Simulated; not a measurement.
Starting geometry of a relaxation of a model of amorphous Si24O49Ba, as a machine-learned potential (CHGNet) left it. It is a model cell: composition and starting density were chosen by hand, and all elements were melted together.

```
CELL_PARAMETERS angstrom
     10.41185     0.00000     0.00000
      0.00000    10.41185     0.00000
      0.00000     0.00000    10.41185
ATOMIC_POSITIONS crystal
  Si 0.89963 0.49482 0.66951
  Si 0.27385 0.21401 0.22875
  Si 0.14855 0.95087 0.84914
  Si 0.90889 0.55841 0.29822
  Si 0.56758 0.14024 0.86748
  Si 0.05347 0.67097 0.49107
  Si 0.46703 0.70922 0.64547
  Si 0.69321 0.99747 0.09457
  Si 0.25359 0.25955 0.49560
  Si 0.60720 0.88902 0.78094
  Si 0.28032 0.17503 0.76606
  Si 0.13266 0.44702 0.13482
  Si 0.67212 0.45276 0.23081
  Si 0.79002 0.34591 0.45928
  Si 0.95743 0.86297 0.01552
  Si 0.20582 0.74775 0.68748
  Si 0.41145 0.42240 0.10268
  Si 0.53015 0.58127 0.91758
  Si 0.77576 0.25491 0.02644
  Si 0.03397 0.32651 0.88836
  Si 0.79884 0.68792 0.87195
  Si 0.21996 0.94615 0.11107
  Si 0.48230 0.82865 0.04769
  Si 0.29022 0.55949 0.52194
  O  0.52182 0.47464 0.19902
  O  0.73999 0.83188 0.84265
  O  0.59959 0.87981 0.14661
  O  0.81316 0.19735 0.47667
  O  0.20879 0.03552 0.73408
  O  0.02957 0.54329 0.19948
  O  0.61527 0.04301 0.75183
  O  0.19570 0.64383 0.42585
  O  0.27273 0.41474 0.48216
  O  0.16392 0.25239 0.83988
  O  0.67671 0.25020 0.90110
  O  0.99649 0.95369 0.89134
  O  0.91614 0.71726 0.97419
  O  0.44054 0.61180 0.52389
  O  0.32905 0.22926 0.62972
  O  0.58750 0.80944 0.64633
  O  0.37947 0.26757 0.12435
  O  0.08100 0.86740 0.11849
  O  0.83357 0.92636 0.08510
  O  0.17611 0.79631 0.83238
  O  0.58333 0.05410 0.99753
  O  0.22815 0.00956 0.97012
  O  0.21656 0.06610 0.21136
  O  0.11439 0.20054 0.48831
  O  0.68761 0.59011 0.92358
  O  0.74635 0.38142 0.11039
  O  0.46570 0.44299 0.95581
  O  0.34954 0.86180 0.12578
  O  0.27959 0.50240 0.13403
  O  0.49293 0.86523 0.89110
  O  0.96061 0.39163 0.76892
  O  0.77951 0.43001 0.59392
  O  0.08666 0.43464 0.98682
  O  0.34394 0.80956 0.64623
  O  0.90577 0.42054 0.37383
  O  0.94416 0.69096 0.38058
  O  0.48275 0.61888 0.77405
  O  0.75331 0.13940 0.13915
  O  0.76280 0.58317 0.24345
  O  0.33916 0.21145 0.36920
  O  0.08239 0.78846 0.59436
  O  0.00915 0.54404 0.57093
  O  0.23375 0.59255 0.67030
  O  0.66518 0.37553 0.36622
  O  0.14288 0.30430 0.20792
  O  0.85560 0.62584 0.74273
  O  0.48159 0.67416 0.03465
  O  0.92378 0.24333 0.97075
  O  0.41622 0.17474 0.84903
  Ba 0.96749 0.09072 0.35087
```

Calculation: PBE, scalar-relativistic without spin-orbit coupling (plane waves to 420 eV, PAW). Sampling: the zone centre alone; Fermi-Dirac width 0.02 eV; no spin polarisation. The cell may change its shape at fixed volume.

Bonds are counted up to Si-Si 2.60 Å, Si-O 1.90 Å, Si-Ba 3.59 Å, O-O 1.58 Å, O-Ba 3.37 Å, Ba-Ba 4.73 Å. Two cations that share two anions don't count as bonded, nor two that share one unless they lie closer than Si-Si 2.38 Å, Si-Ba 3.49 Å, Ba-Ba 4.60 Å.

Problem. What does the relaxation do?

Solution. The energy falls by 14 meV/atom in 30 steps, and the largest force component goes from 0.29 to 0.019 eV/Å. The calculation finished and met its thresholds. Stress components of up to 1.5 GPa stay. Mean coordination at one set of cut-offs (metal atoms count anions alone where O, N, F or Cl are present): Si 4.04 to 4.00 (Si counts Ba too: the excess at the start is one Si-Ba contact, not a fifth O), O 2.06 to 2.06, Ba 5.00 to 5.00.

Problem. Which 6 atoms move most, and how (Å, apart from the cell's own change and a common shift)?

Solution. 
| atom | dx | dy | dz |
|---|---|---|---|
| Ba74 | -0.16 | -0.05 | 2.53 |
| O48 | -0.10 | 0.49 | 0.49 |
| O43 | -0.37 | 0.16 | -0.51 |
| O26 | 0.30 | -0.14 | -0.41 |
| O70 | 0.33 | -0.27 | 0.20 |
| O42 | -0.30 | 0.31 | -0.10 |
